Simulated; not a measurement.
# Cubic perovskite TlMnCl₃

These are rVV10 (plane waves, PAW) values and carry that method's errors.

Numerical settings: plane-wave cutoff 520 eV, 8×8×8 k mesh, Fermi–Dirac smearing 0.01 eV, spin-polarised start, scalar-relativistic PAW data made under PBE.

Cell (relaxed at this level):

```yaml
crystal:
  lattice:
    - [5.02576, 0.00000, 0.00000]
    - [0.00000, 5.02576, 0.00000]
    - [0.00000, 0.00000, 5.02576]
  atoms:
    - { symbol: Mn, position: [0.50000, 0.50000, 0.50000] }
    - { symbol: Tl, position: [0.00000, 0.00000, 0.00000] }
    - { symbol: Cl, position: [0.50000, 0.00000, 0.50000] }
    - { symbol: Cl, position: [0.00000, 0.50000, 0.50000] }
    - { symbol: Cl, position: [0.50000, 0.50000, 0.00000] }
```

For cubic perovskite TlMnCl₃, the bulk modulus is 40.6 GPa, the band gap is 0.83 eV and the smallest direct gap on the k points sampled comes out as 1.42 eV. The Γ–Γ gap is 3.42 eV and the pressure derivative B′ of the bulk modulus comes out as 4.6.

Note: the magnetic order is ferromagnetic (one Mn per cell, 5 μB), which was assumed, not searched for or taken from measurement, and the gaps can differ in an antiferromagnetic order; the relaxation could not lower the start's symmetry, so the cell can be a saddle point above a distorted one.

Spin–orbit coupling is not included; with these elements it can move the gap by several tenths of an eV or more.

The computed numbers hold no vibrational or temperature effects.
